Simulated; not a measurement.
Band offset of MgTe/AgI (110) on InSb by the potential line-up, from a (110) superlattice of 7 layers of MgTe and 7 of AgI (both in the zinc blende type), in-plane lattice that of InSb; the cell holds Mg7Te7Ag7I7 (MgTe and AgI held in this type, which need not be the stable form); the substrate's cell, relaxed on its own mesh, departs from cubic by 0.3 %. Offsets are the edge of AgI less that of MgTe.

Levels used, each named beside its values: PBE (plane waves to 420 eV, PAW); HSE06 (plane waves to 420 eV, PAW). Geometries and values that name no level are of the first. Scalar-relativistic, without spin–orbit coupling; with elements this heavy it can move edges by tenths of an eV. Its k-point mesh 5×4×1, Fermi–Dirac width 0.01 eV. HSE06 ran on meshes of its own (4×3×5, 4×3×4); its edges and gaps are taken over the mesh and over extra points off it, mostly where PBE has its edges.

```tsv
quantity (eV)	MgTe	AgI
valence edge over the bulk's mean potential (HSE06)	-0.939	-1.015
conduction edge over the same (HSE06)	1.989	1.490
```

In the superlattice the mean electrostatic potential energy in AgI lies -0.005 eV against that in MgTe (PBE).

Task: Work out the offsets and the type of alignment.

Result: Valence: -1.015 − (-0.939) + (-0.005) = -0.08 eV. Conduction: 1.490 − (1.989) + (-0.005) = -0.50 eV. At this level the junction is type II (staggered), but only just: the valence offset is smaller than the shifts that spin–orbit coupling, left out here, can bring, so the type isn't settled.
